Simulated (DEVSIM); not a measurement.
System: Pt/HfO2/SiO2/p-Si capacitor, at 400 K.

```tsv
layer (left to right)	material	thickness (nm)	Na (cm⁻³)
1	HfO2	11.0	-
2	SiO2	0.580	-
3	Si	570	1e18
```

Metal gate on the left, work function 5.6 eV. Fixed charge at the semiconductor interface 7.1e11 cm⁻² (in units of +e); interface traps 1.8e12 cm⁻² eV⁻¹, uniform in energy, neutral level at 0.7 of the gap above the valence band.

Constants are typed, rounded textbook-type inputs, not results; the design itself was drawn at random and stands for no fabricated device. Values at 300 K; Nc and Nv go as T^1.5, mobilities as T to minus their exponent, the gap by Varshni's rule with the affinity fixed.

```tsv
parameter	HfO2	SiO2	Si
gap (eV)	5.7	9	1.124
affinity (eV)	2.5	0.9	4.05
permittivity	22	3.9	11.7
Nc (cm⁻³)	-	-	2.86e19
Nv (cm⁻³)	-	-	3.1e19
Varshni α (eV/K)	-	-	0.000473
Varshni β (K)	-	-	636
```

Simulated with DEVSIM: 1D Poisson equation in equilibrium, Boltzmann statistics, complete ionisation; no quantum confinement or tunnelling. Metal contacts follow the ideal Schottky-Mott rule: no Fermi-level pinning, no interface dipoles.

Base results: capacitance of the dielectric stack (μF/cm²) 1.36; minimum of the low-frequency capacitance (μF/cm²) 0.441; flat-band voltage (V) 0.37; threshold voltage (band bending 2φF) (V) 1.76.

Problem. What follows from this one change: interface trap density 1.8e+12 → 1e+11 cm^-2 eV^-1?

Solution. capacitance of the dielectric stack little changed (1.36 μF/cm²); minimum of the low-frequency capacitance 0.441 → 0.299 μF/cm²; flat-band voltage 0.37 → 0.50 V; threshold voltage (band bending 2φF) 1.76 → 1.72 V.

Problem. What follows from this one change: substrate doping 1e+18 → 5e+16 cm^-3?

Solution. capacitance of the dielectric stack little changed (1.36 μF/cm²); minimum of the low-frequency capacitance 0.441 → 0.300 μF/cm²; flat-band voltage 0.37 → 0.49 V; threshold voltage (band bending 2φF) 1.76 → 1.33 V.

Problem. What follows from this one change: temperature 400 → 500 K?

Solution. capacitance of the dielectric stack little changed (1.36 μF/cm²); minimum of the low-frequency capacitance 0.441 → 0.465 μF/cm²; flat-band voltage 0.37 → 0.46 V; threshold voltage (band bending 2φF) 1.76 → 1.67 V.

Problem. What follows from this one change: fixed charge 7.1e+11 → -1.54e+12 cm^-2?

Solution. capacitance of the dielectric stack little changed (1.36 μF/cm²); minimum of the low-frequency capacitance little changed (0.441 μF/cm²); flat-band voltage 0.37 → 0.63 V; threshold voltage (band bending 2φF) 1.76 → 2.03 V.
